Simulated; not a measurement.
An input (PBE (PAW; 420 eV plane waves; no SOC)):

Input:
```yaml
crystal:
  lattice:
    - [4.2207761755, 0, 0]
    - [0, 5.9690789111, 0]
    - [2.1103880877, 2.9845394556, 2.2574703885]
  atoms:
    - { symbol: Ba, position: [0, 0, 0] }
    - { symbol: F, position: [0.5, 0.75, 1] }
    - { symbol: F, position: [0.5, 0.25, 1] }
basis: { ecutwfc: 420, ecutrho_ratio: 4, xc_grid: 2, fft_grid_basis: typed }
kpoints: { mp_grid: { grid: [9, 9, 9] } }
hamiltonian:
  xc: pbe
  dispersion: none
  pseudopotentials: { kind: paw }
scf: { occupations: { method: fermi_dirac, width: 0.05 } }
relax: { f_tol: 0.005, max_steps: 50, cell: { stress_tol: 0.01, fix: [a, b, gamma] } }
output: { forces: true, stress: true }
checkpoint: { write: state.ck, write_every: 1000 }
```

**Question.** Which symmetry and how many k-points will the program report, and about how many plane waves at Γ?

**Answer.** Space group Immm (ITA 71) with 8 operations, k-points 125 of 729, and 1113 plane waves at Γ.

**Question.** And the final pressure?

**Answer.** 3.06 GPa (compression positive).

The cells carry an imposed strain or load. Whether these cells are dynamically stable was not tested. The cell was made from BaF2 in the fluorite structure (space group Fm-3m, No. 225) by this change: biaxial strain −4.44 %, plane normal [110], relaxed out of plane.
